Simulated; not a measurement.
This concerns the surface energy of the Ti2AlC(0001) slab, the mean of its two faces. Reaction: 4 Ti2AlC (P6₃/mmc) → cell A.

Cell A: a slab of Ti2AlC (P6₃/mmc) cut along (0001), 16 atoms, hexagonal cell of 3.07 Å (8.1 Å²), symmetry P3m1, 25.1 Å thick under 16 Å of vacuum, in-plane vectors held at the crystal's; planes from bottom to top: (Al | Ti | C | Ti) × 4, its two faces unlike (dipole correction applied); all atoms within 0.5 Å of the crystal's sites, so no reconstruction; the host is a cell from a database of computed structures that this text hasn't matched to a measured one; spin state with PBE: run without spin, k-point mesh 17×17×1.
```
CELL_PARAMETERS angstrom
      3.06572     0.00000     0.00000
     -1.53286     2.65499     0.00000
      0.00000     0.00000    41.21432
ATOMIC_POSITIONS crystal
  Ti 0.33333 0.66667 0.80519
  Ti 0.66667 0.33333 0.41639
  Ti 0.66667 0.33333 0.30528
  Ti 0.33333 0.66667 0.24944
  Al 0.33333 0.66667 0.36092
  Al 0.66667 0.33333 0.19521
  C  0.00000 0.00000 0.77822
  C  0.00000 0.00000 0.27766
  Ti 0.33333 0.66667 0.47204
  Ti 0.66667 0.33333 0.74978
  Ti 0.66667 0.33333 0.63882
  Ti 0.33333 0.66667 0.58320
  Al 0.33333 0.66667 0.69442
  Al 0.66667 0.33333 0.52760
  C  0.00000 0.00000 0.44422
  C  0.00000 0.00000 0.61100
```

Reference: Ti2AlC (P6₃/mmc), 8 atoms in the cell, a perfect crystal on lattice vectors that match the other cells'; this is a cell from a database of computed structures that this text hasn't matched to a measured one; spin state with PBE: run without spin, k-point mesh 17×17×4 on the run's own vectors.

All numbers come from an electronic-structure code, plane waves with PAW, the program's default PAW set, cutoff 420 eV. The structures are at rest with PBE, within the held lattices. Neutral cells; Fermi-Dirac smearing of at most 0.10 eV in the solids, energies taken to zero width. A dispersion term (D3(BJ), or D4 for r2SCAN) was computed beside these levels and is taken off wherever the name lacks it. No zero-point or thermal terms. Cells are local rest points, mostly with their start's symmetry. Values are for these cell sizes.

Predict the value from PBE.

1.97 J/m², for 4 Ti2AlC (P6₃/mmc) → cell A.
